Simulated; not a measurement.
Si on the 1x1 (110) surface of bcc Ta, one in a 2x2 cell, energies for each (31.2 Å²). Energies are against bulk silicon, per atom (not a free Si atom), without zero-point or thermal terms; each row is named by its start.

Level of theory: PBE (plane waves to 420 eV, PAW).

Set-up: 17 atoms, 6.8 Å thick at the start under the adsorbate (thin: gaps and levels are the slab's own); mesh 5x5x1; 0.1 eV smearing; dipole correction on; 8 atoms held, the rest relaxed; each run with such symmetry as its start has, which can hold Si on a top or bridge site that is no minimum; spin only in the run from top Ta (the others, marked –, without), no spin-orbit, no U, no dispersion correction.

A negative adsorption energy means that the adsorbate is more stable on the surface than in its reference. Starts that drift may end in the same place. Heights count from the host atoms within 0.3 Å of the top one.

```tsv
starting site	E_ads (eV)	height (Å)	nearest host atom (Å)	bonded to	Δ work function (eV)	lateral drift (Å)	moment (μB)
top Ta	0.78	2.30	Ta 2.43	Ta	?	0.0	0.0
hollow Ta-Ta-Ta	-0.50	1.70	Ta 2.52	4 Ta	0.12	0.6	–
bridge Ta-Ta (span 2.9 Å)	0.22	?	Ta 2.52	2 Ta	?	0.0	–
bridge Ta-Ta (span 3.3 Å)	-0.50	1.70	Ta 2.52	4 Ta	0.12	0.0	–
```

### Question
What belongs in the gaps?

### Answer

- top Ta, Δ work function (eV): 0.00
- bridge Ta-Ta (span 2.9 Å), height (Å): 2.00
- bridge Ta-Ta (span 2.9 Å), Δ work function (eV): 0.16
